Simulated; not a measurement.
Defect: interstitial Cu in BeSe (F-43m), charge state +1. The step: Cu moves alone to another site; the atom moves 2.25 Å along (-0.25, -0.25, 0.25) of the unit cell; the moving atom starts with neighbours 4 Be at 2.34; 6 Se at 2.63 Å and ends with Be at 2.63, 4 Be at 2.64, Be at 2.65; 4 Se at 2.36 Å. A PBE band (plane-wave PAW, the Γ point alone, 64 host sites, 44 SCF runs with any check of the saddle's order, static, no finite-size correction) gives a forward barrier of 0.36 eV. The check of the saddle point's order was inconclusive, and it lies on a symmetry element of the cell, where a band can be held. The charge state is imposed; whether it is stable for some Fermi level was not computed. Sites that were not tried may lie lower.

Single points at the band's start and saddle point can refine it. Rough cost of one point, in units of the band's mean SCF on the same machine:

```tsv
Level	Cost of one point
PBE, a 2×2×2 k-point mesh shifted by half a step	about 8
r2SCAN at 500 eV, the Γ point alone	about 4
HSE06, Γ point alone	about 20
```

Which of these move the barrier by more than 0.1 eV, and how far does each move it?

Not one does. PBE, a 2×2×2 k-point mesh shifted by half a step: 0.00 eV; r2SCAN at 500 eV, the Γ point alone: -0.06 eV; HSE06, Γ point alone: +0.02 eV. Each functional is compared with PBE at the same k-points.

The program is a code for electronic structure.
